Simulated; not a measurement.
**Convergence study of zone-centre phonons against the mesh for ZrN (Fm-3m, 2 atoms in the cell)**

```yaml
crystal:
  lattice:
    - [0.00000, 2.28313, 2.28313]
    - [2.28313, 0.00000, 2.28313]
    - [2.28313, 2.28313, 0.00000]
  atoms:
    - { symbol: Zr, position: [0.00000, 0.00000, 0.00000] }
    - { symbol: N, position: [0.50000, 0.50000, 0.50000] }
```

Computed with PBE (plane waves, PAW).

Base settings: basis.ecutwfc = 30.9 Ry; kpoints.mp_grid.grid = 12 12 12; hamiltonian.xc = pbe; hamiltonian.pseudopotentials = {kind: paw} (the program's default PAW files); scf.occupations.method = gaussian; scf.occupations.width = 0.0073 Ry.

In this ladder: phonons.method = dfpt.

Frequencies are those of the unrelaxed cell, without the LO-TO term of polar crystals.

Only quantities that move along the ladder and can be compared are tabulated.

Core times come from one kind of shared machine, to one figure; runs under 30 s give none.

The starting cell has typed, rounded lattice constants, without a prior relaxation at this level. Its lattice was rescaled by up to half a per cent. In the base run, with a pressure of about 5 GPa the cell is away from its equilibrium volume at this level.

Steps (kpoints.mp_grid.grid): 3 3 3; 4 4 4; 5 5 5; 6 6 6; 8 8 8; 10 10 10; 15 15 15; 18 18 18; 23 23 23; 28 28 28.

Question: What is the coarsest kpoints.mp_grid.grid that holds the highest zone-centre frequency within 2 cm⁻¹ of the last step, with all finer ones?

Answer: 18 18 18, at about 0.3 of the last step's time; the step before is off by 5.3 cm⁻¹.

```tsv
kpoints.mp_grid.grid	highest zone-centre frequency (cm⁻¹)	core time / last (rough)
3 3 3	566.8	–
4 4 4	487.9	–
5 5 5	518.0	–
6 6 6	485.0	–
8 8 8	491.2	–
10 10 10	483.3	–
15 15 15	489.9	–
18 18 18	495.2	0.3
23 23 23	494.3	0.6
28 28 28	495.2	1
```

Keys are those of the program.
